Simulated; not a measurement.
A structure of (Ti,Si)O2 alloy cell TiO8Si3 (monoclinic (baddeleyite) start) off equilibrium:

```
CELL_PARAMETERS angstrom
      9.21490     0.00000    -0.73138
      0.00000     8.48172     0.00000
      0.44745     0.00000     5.16474
ATOMIC_POSITIONS crystal
  Si 0.12519 0.24950 0.65376
  Ti 0.13378 0.74510 0.67594
  Si 0.61873 0.26236 0.64735
  Si 0.62565 0.73977 0.65373
  Si 0.37033 0.25542 0.34972
  Ti 0.37307 0.75319 0.32783
  Si 0.87417 0.25780 0.35441
  Si 0.88227 0.73564 0.34418
  Si 0.37417 0.49220 0.85441
  Si 0.38227 0.01436 0.84418
  Si 0.87033 0.49458 0.84972
  Ti 0.87307 0.99681 0.82783
  Si 0.12565 0.01023 0.15374
  Si 0.11873 0.48764 0.14735
  Ti 0.63379 0.00490 0.17594
  Si 0.62519 0.50050 0.15376
  O  0.05178 0.12050 0.88627
  O  0.03137 0.59796 0.88752
  O  0.54055 0.12722 0.86543
  O  0.53803 0.61299 0.89124
  O  0.45704 0.38886 0.12283
  O  0.45611 0.89616 0.09833
  O  0.95629 0.37848 0.12052
  O  0.96658 0.88152 0.12264
  O  0.45629 0.37152 0.62052
  O  0.46658 0.86848 0.62264
  O  0.95704 0.36114 0.62283
  O  0.95611 0.85384 0.59833
  O  0.03803 0.13701 0.39124
  O  0.04055 0.62278 0.36543
  O  0.53137 0.15204 0.38752
  O  0.55178 0.62950 0.38627
  O  0.20664 0.37894 0.88156
  O  0.21955 0.90118 0.88896
  O  0.70639 0.38607 0.88403
  O  0.70402 0.87193 0.87383
  O  0.29408 0.12294 0.12222
  O  0.27797 0.60218 0.10374
  O  0.79932 0.12982 0.12797
  O  0.79109 0.60997 0.11599
  O  0.29109 0.14003 0.61599
  O  0.29932 0.62018 0.62797
  O  0.77797 0.14782 0.60374
  O  0.79408 0.62706 0.62222
  O  0.20639 0.36393 0.38403
  O  0.20402 0.87807 0.37382
  O  0.70664 0.37106 0.38156
  O  0.71955 0.84882 0.38896
```

Level of theory: PBE (plane waves to 420 eV, PAW). Spin–orbit coupling is left out; the runs are not spin-polarised. Its k-point mesh 2×2×4, Fermi–Dirac width 0.01 eV.

Problem. What forces act on the atoms (eV/Å, in the order given), and what is the pressure?

Solution. 
| atom | Fx | Fy | Fz |
|---|---|---|---|
| Si1 | 0.080 | 0.052 | 0.067 |
| Ti2 | -0.294 | -0.079 | 0.451 |
| Si3 | 0.031 | -0.175 | 0.045 |
| Si4 | 0.030 | -0.038 | -0.110 |
| Si5 | -0.005 | 0.025 | -0.042 |
| Ti6 | 0.108 | -0.028 | -0.234 |
| Si7 | -0.078 | -0.010 | 0.061 |
| Si8 | -0.005 | 0.035 | 0.059 |
| Si9 | -0.078 | 0.010 | 0.061 |
| Si10 | -0.005 | -0.035 | 0.059 |
| Si11 | -0.005 | -0.025 | -0.042 |
| Ti12 | 0.108 | 0.028 | -0.234 |
| Si13 | 0.030 | 0.038 | -0.110 |
| Si14 | 0.031 | 0.175 | 0.045 |
| Ti15 | -0.294 | 0.079 | 0.451 |
| Si16 | 0.080 | -0.052 | 0.067 |
| O17 | -0.124 | -0.132 | 0.144 |
| O18 | 0.042 | 0.072 | -0.131 |
| O19 | -0.104 | -0.089 | 0.121 |
| O20 | -0.079 | 0.056 | -0.086 |
| O21 | 0.069 | 0.008 | -0.032 |
| O22 | 0.106 | 0.071 | -0.031 |
| O23 | 0.021 | -0.095 | 0.133 |
| O24 | 0.165 | 0.068 | -0.126 |
| O25 | 0.021 | 0.095 | 0.133 |
| O26 | 0.165 | -0.068 | -0.126 |
| O27 | 0.069 | -0.008 | -0.032 |
| O28 | 0.106 | -0.071 | -0.031 |
| O29 | -0.079 | -0.056 | -0.086 |
| O30 | -0.104 | 0.089 | 0.121 |
| O31 | 0.042 | -0.072 | -0.131 |
| O32 | -0.124 | 0.132 | 0.144 |
| O33 | 0.058 | -0.106 | -0.104 |
| O34 | 0.017 | -0.033 | -0.124 |
| O35 | -0.001 | 0.057 | -0.062 |
| O36 | 0.413 | 0.265 | 0.164 |
| O37 | -0.088 | 0.150 | 0.115 |
| O38 | 0.005 | 0.099 | 0.073 |
| O39 | -0.281 | -0.329 | -0.341 |
| O40 | -0.085 | -0.020 | -0.011 |
| O41 | -0.085 | 0.020 | -0.011 |
| O42 | -0.281 | 0.329 | -0.341 |
| O43 | 0.005 | -0.099 | 0.073 |
| O44 | -0.088 | -0.150 | 0.115 |
| O45 | -0.001 | -0.057 | -0.062 |
| O46 | 0.413 | -0.265 | 0.164 |
| O47 | 0.058 | 0.106 | -0.104 |
| O48 | 0.017 | 0.033 | -0.124 |

Pressure: 1.14 GPa.
